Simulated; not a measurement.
A structure of cubic SrTiO3 (0 0 1) on germanium (0 0 1) (film strained to the substrate, faces as cut) off equilibrium:

```yaml
crystal:
  lattice:
    - [4.07294, 0.00000, 0.00242]
    - [0.00000, 4.07294, 0.00406]
    - [0.35747, 1.38785, 30.61706]
  atoms:
    - { symbol: Ge, position: [0.00738, 0.97522, 0.09395] }
    - { symbol: Ge, position: [0.51242, 0.90302, 0.04973] }
    - { symbol: Ge, position: [0.48769, 0.44086, 0.18623] }
    - { symbol: Ge, position: [0.99297, 0.45942, 0.14001] }
    - { symbol: Ge, position: [0.97617, 0.90736, 0.27959] }
    - { symbol: Ge, position: [0.48042, 0.92423, 0.23276] }
    - { symbol: Ge, position: [0.46860, 0.37726, 0.37337] }
    - { symbol: Ge, position: [0.97278, 0.39123, 0.32646] }
    - { symbol: Ge, position: [0.96115, 0.84566, 0.46653] }
    - { symbol: Ge, position: [0.46528, 0.86151, 0.42008] }
    - { symbol: Ge, position: [0.45361, 0.23726, 0.55749] }
    - { symbol: Ge, position: [0.95760, 0.32984, 0.51257] }
    - { symbol: Sr, position: [0.42010, 0.38539, 0.70225] }
    - { symbol: Ti, position: [0.92490, 0.90743, 0.64382] }
    - { symbol: O, position: [0.47000, 0.86405, 0.64250] }
    - { symbol: O, position: [0.95623, 0.35006, 0.64243] }
    - { symbol: O, position: [0.96195, 0.83191, 0.70344] }
    - { symbol: Sr, position: [0.40593, 0.34269, 0.83045] }
    - { symbol: Ti, position: [0.90779, 0.86082, 0.76858] }
    - { symbol: O, position: [0.45454, 0.82631, 0.76627] }
    - { symbol: O, position: [0.94355, 0.31446, 0.76650] }
    - { symbol: O, position: [0.94716, 0.78787, 0.82943] }
    - { symbol: Sr, position: [0.39268, 0.31676, 0.95205] }
    - { symbol: Ti, position: [0.89947, 0.81915, 0.89586] }
    - { symbol: O, position: [0.43238, 0.79431, 0.89267] }
    - { symbol: O, position: [0.92461, 0.27977, 0.89279] }
    - { symbol: O, position: [0.92904, 0.74177, 0.95530] }
```

These are PBE (plane waves to 420 eV, PAW) values and carry that method's errors. No spin–orbit coupling; the runs are not spin-polarised. Its k-point mesh 6×6×1, Fermi–Dirac width 0.05 eV.

### Question
What forces act on the atoms (eV/Å, in the order given), and what is the pressure?

### Answer
```csv
atom,Fx,Fy,Fz
Ge1,-0.027,0.085,-0.020
Ge2,0.005,-0.078,-0.157
Ge3,0.016,-0.021,0.088
Ge4,-0.029,-0.087,0.114
Ge5,0.000,0.014,0.038
Ge6,0.021,0.022,0.050
Ge7,0.001,0.020,-0.047
Ge8,0.003,0.013,-0.013
Ge9,-0.006,-0.056,-0.138
Ge10,-0.001,0.012,-0.081
Ge11,-0.034,-0.193,0.326
Ge12,0.002,0.277,-0.072
Sr13,0.082,-0.102,0.134
Ti14,-0.104,-0.287,1.435
O15,0.130,-0.020,-0.403
O16,0.059,0.094,-0.482
O17,-0.076,0.137,-0.781
Sr18,-0.003,-0.018,-0.056
Ti19,-0.002,0.061,0.574
O20,-0.043,-0.031,-0.110
O21,0.022,0.007,-0.138
O22,-0.047,0.083,-0.224
Sr23,-0.010,0.088,-0.222
Ti24,-0.093,0.097,-0.042
O25,0.059,-0.066,0.068
O26,0.020,-0.018,0.085
O27,0.055,-0.030,0.074
```

Pressure: -1.26 GPa.
